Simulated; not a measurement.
Consider MoSe₂ in the 2H-MoS2 type structure (space group P6_3/mmc, No. 194; a = 3.228 Å, c = 12.346 Å; layered, stacked along the Cartesian z axis).

One thing is altered: every lattice vector is stretched by 3.28 %, atoms relaxed at fixed cell.

Levels (PAW, earlier PAW set): PBEsol-D3(BJ) (420 eV, no spin-orbit coupling); r2SCAN (500 eV, spin-orbit coupling left out).

The geometry is relaxed with PBEsol-D3(BJ).

| Property | Value |
|---|---|
| PBEsol-D3(BJ) band gap | 0.72 eV |
| PBEsol-D3(BJ) gap character | indirect, Γ → K–Γ (44 % along) |
| PBEsol-D3(BJ) width of the top valence band | 1.45 eV |

With r2SCAN at the same geometry, the band gap goes up by 0.14 eV (0.72 eV → 0.86 eV); the gap character remains indirect, Γ → K–Γ (44 % along); the width of the top valence band grows by 0.032 eV, from 1.45 eV to 1.49 eV.

Single points use the geometry relaxed with PBEsol-D3(BJ). The cells carry an imposed strain or load. Stability against distortions was not tested.
